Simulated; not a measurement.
**LiBr under a change: Br on a Li site (antisite), symmetric start**

Take a 16-atom supercell of LiBr in the rock salt structure (space group Fm-3m, No. 225; a = 5.511 Å) at its relaxed geometry as the base.

Modification: one Li atom is replaced by Br, atoms relaxed at fixed cell.

Level of theory: PBE, PAW, cutoff 420 eV, no spin-orbit coupling. Γ-centred 4×4×4 mesh, Fermi–Dirac width 0.01 eV.

```json
{
  "pressure": "3.1 GPa (base 0.0 GPa)",
  "energy_gained_by_relaxation": "1.01 eV",
  "largest_displacement_of_a_host_atom_from_its_site_in_the_perfect_cell": "0.21 Å",
  "mean_distance_from_the_defect_site_to_its_nearest_host_atoms": "2.97 Å (base 2.76 Å)"
}
```

Pristine LiBr is non-magnetic; the moment comes with the defect, and other spin states of the defect cell were not ruled out. The cell is small, so the values are those of an ordered compound at a high defect concentration; dilute-limit values will differ. The mesh was chosen for an insulator and is coarse for the gapless case. The defect started on the symmetric site and kept its symmetry, so it may sit on a saddle. The defect cell is spin-polarised and ends with 2.0 μB.
